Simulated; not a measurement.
**PbSe, response to strain**

Start from PbSe in the rock salt structure (space group Fm-3m, No. 225; a = 6.2178 Å). Axes: x, y, z lie along the cube axes.

Strains are applied to the cell and any free atomic positions relax; under biaxial strain the out-of-plane vector relaxes too.

Method: PBE, scalar-relativistic without spin-orbit coupling.

Candidates:
(a) biaxial strain −1.50 %, plane normal [001], relaxed out of plane
(b) biaxial strain +2.00 %, plane normal [001], relaxed out of plane
(c) biaxial strain +1.50 %, plane normal [001], relaxed out of plane
(d) biaxial strain +0.50 %, plane normal [001], relaxed out of plane
(e) biaxial strain −3.00 %, plane normal [001], relaxed out of plane

Problem. Order them by out-of-plane strain, lowest first.

Solution. (b) biaxial strain +2.00 %, plane normal [001], relaxed out of plane (-0.43 %), (c) biaxial strain +1.50 %, plane normal [001], relaxed out of plane (-0.32 %), (d) biaxial strain +0.50 %, plane normal [001], relaxed out of plane (-0.11 %), (a) biaxial strain −1.50 %, plane normal [001], relaxed out of plane (+0.32 %), (e) biaxial strain −3.00 %, plane normal [001], relaxed out of plane (+0.65 %)

Stability against distortions was not tested.
